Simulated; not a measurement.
Consider PbZrO$_{3}$ in the cubic perovskite structure (space group Pm-3m, No. 221; a cell from a computed database, its experimental status unchecked).

```
PbZrO3
1.0
    4.14129     0.00000     0.00000
    0.00000     4.14129     0.00000
    0.00000     0.00000     4.14129
Zr Pb O
1 1 3
Direct
  0.00000   0.00000   0.00000
  0.50000   0.50000   0.50000
  0.50000   0.00000   0.00000
  0.00000   0.50000   0.00000
  0.00000   0.00000   0.50000
```

Calculations: unnamed code, PBEsol, PAW, cutoff 420 eV, no spin-orbit coupling.

One change was made to it. Results:

```
quantity                             base        after
-----------------------------  ----------  -----------
density                        8.10 g/cm³  10.31 g/cm³
shortest interatomic distance     2.071 Å      2.059 Å
band gap                          2.34 eV      2.37 eV
```

### Question
Which of these changes matches the shifts?
A. Pb → C
B. Zr → Zn
C. Zr → Hf

### Answer
C, Zr → Hf. For comparison, the band gap in the other runs: Zr → Zn gives zero; Pb → C gives zero.

Other magnetic orders, which the real material may have, were not ruled out. Spin-orbit coupling, missing from the scalar runs, can matter with Hf and Pb. No phonon test of stability was made. As relaxed here, ZnPbO3 is a hypothetical phase, not in the database extracts checked. For HfPbO3 in this form, whether it has been made was not checked. Starting moments died away, wholly or in part, for Pb → C; another magnetic solution may exist. Spin-polarised in the final run: ZrCO3; the other runs are not. Many cubic perovskites are stable only at high temperature; tilts and polar distortions were not tested. ZnPbO3 has a high density of states at the Fermi level and may be magnetic at this level.
